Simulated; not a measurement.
Start of a relaxation of (AlN)14/(GaN)4 wurtzite (0001) superlattice on SiC:

```xyz
36
Lattice="3.0919 0.0000 0.0000 -1.5460 2.6777 0.0000 0.0000 0.0000 46.2701" Properties=species:S:1:pos:R:3 pbc="T T T"
Al     0.0000     1.7851     0.0000
N      0.0000     1.7851     1.9060
Al     1.5459     0.8926     2.5346
N      1.5459     0.8926     4.4406
Al     0.0000     1.7851     5.0692
N      0.0000     1.7851     6.9753
Al     1.5459     0.8926     7.6039
N      1.5459     0.8926     9.5099
Al     0.0000     1.7851    10.1385
N      0.0000     1.7851    12.0445
Al     1.5459     0.8926    12.6731
N      1.5459     0.8926    14.5791
Al     0.0000     1.7851    15.2077
N      0.0000     1.7851    17.1137
Al     1.5459     0.8926    17.7423
N      1.5459     0.8926    19.6484
Al     0.0000     1.7851    20.2770
N      0.0000     1.7851    22.1830
Al     1.5459     0.8926    22.8116
N      1.5459     0.8926    24.7176
Al     0.0000     1.7851    25.3462
N      0.0000     1.7851    27.2522
Al     1.5459     0.8926    27.8808
N      1.5459     0.8926    29.7869
Al     0.0000     1.7851    30.4154
N      0.0000     1.7851    32.3215
Al     1.5459     0.8926    32.9501
N      1.5459     0.8926    34.8561
Ga     0.0000     1.7851    35.5248
N      0.0000     1.7851    37.5524
Ga     1.5459     0.8926    38.2211
N      1.5459     0.8926    40.2488
Ga     0.0000     1.7851    40.9175
N      0.0000     1.7851    42.9451
Ga     1.5459     0.8926    43.6138
N      1.5459     0.8926    45.6415
```

Calculation: PBE (plane waves to 420 eV, PAW). No spin–orbit coupling. Its k-point mesh 9×9×1, Fermi–Dirac width 0.01 eV.

Held fixed: cell quantities a, b, angles; free forces relaxed under 0.02 eV/Å.

**Question.** What does it relax into, and how much energy is released?

**Answer.** The energy falls by 0.094 eV, and the end has space group P3m1, which the start had and the run cannot lower.

```xyz
36
Lattice="3.0919 0.0000 0.0000 -1.5460 2.6777 0.0000 0.0000 0.0000 46.0631" Properties=species:S:1:pos:R:3 pbc="T T T"
Al     0.0000     1.7851    -0.0364
N      0.0000     1.7851     1.8717
Al     1.5460     0.8926     2.4921
N      1.5460     0.8926     4.3991
Al     0.0000     1.7851     5.0194
N      0.0000     1.7851     6.9264
Al     1.5460     0.8926     7.5467
N      1.5460     0.8926     9.4536
Al     0.0000     1.7851    10.0739
N      0.0000     1.7851    11.9809
Al     1.5460     0.8926    12.6012
N      1.5460     0.8926    14.5081
Al     0.0000     1.7851    15.1284
N      0.0000     1.7851    17.0354
Al     1.5460     0.8926    17.6557
N      1.5460     0.8926    19.5627
Al     0.0000     1.7851    20.1830
N      0.0000     1.7851    22.0899
Al     1.5460     0.8926    22.7102
N      1.5460     0.8926    24.6172
Al     0.0000     1.7851    25.2374
N      0.0000     1.7851    27.1444
Al     1.5460     0.8926    27.7647
N      1.5460     0.8926    29.6716
Al     0.0000     1.7851    30.2920
N      0.0000     1.7851    32.1990
Al     1.5460     0.8926    32.8170
N      1.5460     0.8926    34.7221
Ga     0.0000     1.7851    35.4288
N      0.0000     1.7851    37.3999
Ga     1.5460     0.8926    38.0962
N      1.5460     0.8926    40.0684
Ga     0.0000     1.7851    40.7648
N      0.0000     1.7851    42.7369
Ga     1.5460     0.8926    43.4363
N      1.5460     0.8926    45.4171
```
